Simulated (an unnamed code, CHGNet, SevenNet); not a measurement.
# LaBr₃ (P6₃/m, No. 176): properties by level of theory

| level (code) | lattice constant a (Å) | c axis length (Å) |
|---|---|---|
| CHGNet 0.3.0 | 8.097 | 4.564 |
| SevenNet-l3i5 | 8.157 | 4.499 |
| PBE-D4 (unnamed code) | 7.948 | 4.497 |
| r²SCAN+rVV10 (unnamed code) | 7.967 | 4.506 |
| HSE06 (unnamed code) | 8.071 | 4.505 |

The unnamed code's density-functional and Hartree–Fock values are scalar-relativistic unless marked +SOC, with PAW data made under PBE.

The computed numbers hold no vibrational or temperature effects.

The unnamed code is a quantum-chemistry and plane-wave program.
